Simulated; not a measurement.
Unnamed-code run on ZnS (R3m, 2 atoms in the cell): self-consistent single point.

Method of the run: PBE (plane waves, PAW; the unnamed code).

The change in words: lattice scaled by 0.98; kpoints.mp_grid.grid: 8 8 8 → 17 17 17. Reference geometry:
```yaml
crystal:
  lattice:
    - [0.00000, 2.71853, 2.71853]
    - [2.71853, 0.00000, 2.71853]
    - [2.71853, 2.71853, 0.00000]
  atoms:
    - { symbol: Zn, position: [0.00531, 0.00531, 0.00531] }
    - { symbol: S, position: [0.25000, 0.25000, 0.25000] }
```

Reference input (self-consistent single point, DFT, PBE, plane waves, default PAW files): basis.ecutwfc = 420 eV; kpoints.mp_grid.grid = 8 8 8; hamiltonian.xc = pbe; hamiltonian.pseudopotentials = {kind: paw} (the program's default PAW files); scf.occupations.method = fermi_dirac; scf.occupations.width = 0.02 eV. This run's input differs from it in these lines:

Unnamed-code input:
```diff
@@ -2,5 +2,5 @@
   lattice:
-    - [0.000000, 2.718525, 2.718525]
-    - [2.718525, 0.000000, 2.718525]
-    - [2.718525, 2.718525, 0.000000]
+    - [0.000000, 2.664154, 2.664154]
+    - [2.664154, 0.000000, 2.664154]
+    - [2.664154, 2.664154, 0.000000]
   atoms:
@@ -11,3 +11,3 @@
 kpoints:
-  mp_grid: { grid: [8, 8, 8] }
+  mp_grid: { grid: [17, 17, 17] }
 hamiltonian:
```

Output (repeated stretches shortened):

```
SCF iter   1: F=—  HF=-4222.687649 eV  |F-HF|=—  |Δ(HF+E_count)|=         —  Δρ=5.87e-4  dr2=1.47e-4  ethr=1.77e-3  ⟨swp⟩=6.1  Hψ=39386  notcnv=0
all-band conjugate gradients solve this SCF's bands
preconditioner: auto → none
SCF iter   2: F=—  HF=-4222.687737 eV  |F-HF|=—  |Δ(HF+E_count)|=   8.78e-5  Δρ=5.50e-4  dr2=5.40e-5  ethr=8.15e-7  ⟨swp⟩=2.5  Hψ=16165  notcnv=0
SCF iter   3: F=—  HF=-4222.687764 eV  |F-HF|=—  |Δ(HF+E_count)|=   2.70e-5  Δρ=1.63e-4  dr2=7.34e-6  ethr=3.00e-7  ⟨swp⟩=2.0  Hψ=10268  notcnv=0
SCF iter   4: F=—  HF=-4222.687773 eV  |F-HF|=—  |Δ(HF+E_count)|=   9.37e-6  Δρ=6.59e-5  dr2=1.06e-6  ethr=4.08e-8  ⟨swp⟩=2.0  Hψ=10269  notcnv=0
SCF iter   5: F=—  HF=-4222.687775 eV  |F-HF|=—  |Δ(HF+E_count)|=   2.25e-6  Δρ=3.42e-5  dr2=2.99e-7  ethr=5.86e-9  ⟨swp⟩=2.0  Hψ=10758  notcnv=0
SCF iter   6: F=-4222.687776 eV  HF=-4222.687776 eV  |F-HF|=9.05e-9  |Δ(HF+E_count)|=   5.35e-7  Δρ=3.41e-6  dr2=1.68e-9  ethr=5.56e-10  ⟨swp⟩=5.0  Hψ=30099  notcnv=0
SCF 1 converged in 6 iterations: F = -4222.687776 eV  dr2 = 1.68e-9
Free energy (F): -4222.687776 eV
Internal energy: -4222.687776 eV  (E = F + TS)
E sigma→0 (E₀):  -4222.687776 eV
Fermi energy:    7.525926 eV
--- Forces (eV/Å), atoms counted from 1 ---
  atom   1  Zn    -0.21220756    -0.21220756    -0.21220756
  atom   2  S      0.21220971     0.21220971     0.21220971
--- Stress (GPa, compression-positive) ---
        5.246741       0.959424       0.959424
        0.959424       5.246741       0.959424
        0.959424       0.959424       5.246741
  P = ⅓ Tr σ = 5.2467 GPa (52.467 kbar)
  The stress holds the Pulay correction. Without it, at fixed plane waves, as pw.x and ABINIT print it: P = 5.1725 GPa
```

The run converged in 6 iterations. Against the reference run the free energy goes up by 19.5 meV/atom, the pressure goes from 0.34 to 5.25 GPa, the largest force goes from 0.304 to 0.368 eV/Å and the gap on the mesh goes from 2.006 to 2.272 eV.

The starting cell has typed, rounded lattice constants, without a prior relaxation at this level. Its lattice was rescaled by up to half a per cent. One atom was moved a little off its site on purpose. For this run, on top of that: lattice scaled by 0.98. With a pressure of about 5 GPa the cell is away from its equilibrium volume at this level. The unnamed code's pressure includes its estimate of the finite-basis (Pulay) stress.
